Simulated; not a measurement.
A self-consistent single point of TlCoBr₃ (Pm-3m, 5 atoms in the cell) with the unnamed code.

Method of the run: PBE (plane waves, PAW; the unnamed code).

The change in words: lattice scaled by 1.015. Reference geometry:
```yaml
crystal:
  lattice:
    - [5.07981, 0.00000, 0.00000]
    - [0.00000, 5.07981, 0.00000]
    - [0.00000, 0.00000, 5.07981]
  atoms:
    - { symbol: Tl, position: [0.00000, 0.00000, 0.00000] }
    - { symbol: Co, position: [0.50000, 0.50000, 0.50000], spin: 3.0 }
    - { symbol: Br, position: [0.00000, 0.50000, 0.50000] }
    - { symbol: Br, position: [0.50000, 0.50000, 0.00000] }
    - { symbol: Br, position: [0.50000, 0.00000, 0.50000] }
```
(The spins are starting values, not results.)

Reference input (self-consistent single point, DFT, PBE, plane waves, default PAW files): basis.ecutwfc = 420 eV; kpoints.mp_grid.grid = 5 5 5; kpoints.mp_grid.shift = 0.5 0.5 0.5; hamiltonian.xc = pbe; hamiltonian.pseudopotentials = {kind: paw} (the program's default PAW files); magnetization.spin_polarized = true; scf.occupations.method = gaussian; scf.occupations.width = 0.272 eV. This run's input differs from it in these lines:

```diff
@@ -3,5 +3,5 @@
   lattice:
-    - [5.079812, 0.000000, 0.000000]
-    - [0.000000, 5.079812, 0.000000]
-    - [0.000000, 0.000000, 5.079812]
+    - [5.156009, 0.000000, 0.000000]
+    - [0.000000, 5.156009, 0.000000]
+    - [0.000000, 0.000000, 5.156009]
   atoms:
```

The program printed (abridged):

```
SCF iter   1: F=—  HF=-24922.031897 eV  |F-HF|=—  |Δ(HF+E_count)|=         —  Δρ=9.80e-2 (↑1.85e-2 ↓9.80e-2)  dr2=1.37e1  dr2_m=2.91e0  M=1.750 μB ∫|m|=1.765 μB  β_m=0.30  ethr=3.10e-3  ⟨swp⟩=6.5  Hψ=2748  notcnv=0
Mixer restart at iter 1: flushing history
all-band conjugate gradients solve this SCF's bands
preconditioner: auto → Kerker (q_TF=auto, 2.314 Å⁻¹)
spin=Collinear: Kerker preconditioning applied to the charge; magnetization (m = ρ↑ − ρ↓) channel mixes plain (no charge-response kernel on spin).
   [... lines left out ...]
SCF iter  12: F=—  HF=-24922.029768 eV  |F-HF|=—  |Δ(HF+E_count)|=   5.31e-8  Δρ=5.43e-6 (↑1.10e-6 ↓5.43e-6)  dr2=5.09e-8  dr2_m=8.68e-9  M=2.599 μB ∫|m|=2.603 μB  β_m=1.00  ethr=3.91e-10  ⟨swp⟩=2.0  Hψ=900  notcnv=0  defer=38
SCF iter  13: F=-24922.029768 eV  HF=-24922.029768 eV  |F-HF|=3.60e-10  |Δ(HF+E_count)|=   8.59e-9  Δρ=9.94e-7 (↑9.94e-7 ↓3.11e-7)  dr2=1.63e-9  dr2_m=3.25e-10  M=2.599 μB ∫|m|=2.603 μB  ethr=9.97e-11  ⟨swp⟩=9.1  Hψ=2908  notcnv=0
SCF 1 converged in 13 iterations: F = -24922.029768 eV  dr2 = 1.63e-9
Magnetization: 2.5990 μB (26.7995 up, 24.2005 down)
Absolute magnetization: 2.6017 μB (∫|ρ↑−ρ↓|, with the PAW one-centre terms)
Spin contamination: 0.0278 ħ² per cell (⟨S²⟩ above its minimum at these occupations)
Per-site moments (μB) at R_I (Å): [(0.005338665887701559, 1.5039126827005338), (2.250982722226103, 1.0634268562500002), (0.06990003770196429, 1.0634268562500002), (0.0699000377019648, 1.0634268562500002), (0.06990003770196498, 1.0634268562500002)]
Free energy (F): -24922.029768 eV
Internal energy: -24921.846817 eV  (E = F + TS)
E sigma→0 (E₀):  -24921.938292 eV
Entropy (-TS):   -0.182951 eV (-36.590 meV/atom)
Fermi energy:    5.447036 eV
--- Forces (eV/Å), atoms counted from 1 ---
  atom   1  Tl     0.00000000     0.00000000     0.00000000
   [... zero for the other atoms too ...]
--- Stress (GPa, compression-positive) ---
        0.238564      -0.000000       0.000000
        0.000000       0.238564      -0.000000
        0.000000       0.000000       0.238564
  P = ⅓ Tr σ = 0.2386 GPa (2.386 kbar)
  The stress holds the Pulay correction. Without it, at fixed plane waves, as pw.x and ABINIT print it: P = 0.2062 GPa
```

The run converged in 13 iterations. Against the reference run the free energy goes down by 7.0 meV/atom, the pressure goes from 1.67 to 0.24 GPa and the size of the net moment goes from 0.49 to 0.52 μB/atom.

The starting cell was generated: these elements placed on a structure prototype, without a prior relaxation; it need not be a known phase or ordering of this composition. For this run, on top of that: lattice scaled by 1.015. With one magnetic atom in the cell only a parallel order is possible. The unnamed code's pressure includes its estimate of the finite-basis (Pulay) stress.

Keys are those of the unnamed code.
